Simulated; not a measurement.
BP under load (space group R3m), r2SCAN with spin-orbit coupling, rigid bands. Condition of this run: uniaxial stress along [111] of -4 GPa (compression positive) (the target of the relaxation). Band gap 1.35 eV, N_c = 4.25e19 cm⁻³ and N_v = 1.32e19 cm⁻³ at 300 K, direction-averaged conductivity masses of 0.325 mₑ (electrons) and 0.375 mₑ (holes). Take k_BT = 0.02585 eV.

Task: What built-in voltage has an abrupt junction with N_A = 1e17 and N_D = 1e18 cm⁻³, all dopants ionised?

Result: V_bi = E_g/e − (k_BT/e) ln(N_c N_v/(N_A N_D)) = 1.35 − 0.02585 × 8.63 = 1.13 V, for the computed gap.

Task: What thermal injection velocity √(2k_BT/πm) limits a ballistic channel?

Result: 9.44e6 cm/s for electrons and 8.79e6 cm/s for holes, a ratio of √(m_h/m_e) = 1.07, for dilute carriers and the direction-averaged masses. This is an estimate: under this stress the holes are heavier along [111] than across it, so a real channel's velocity depends on its direction.

Task: Find the intrinsic carrier density and the intrinsic Fermi level.

Result: n_i = √(N_c N_v) exp(−E_g/2k_BT) = 2.37e19 × exp(−26.11) = 1.1e8 cm⁻³. The level lies (k_BT/2) ln(N_v/N_c) = -15 meV from mid-gap (positive towards the conduction band). Each 0.1 eV added to the gap lowers n_i by a factor of 6.9.

Rigid bands with the computed gap; masses take one relaxation time for all states. Geometry: cell and atoms relaxed with PBEsol.
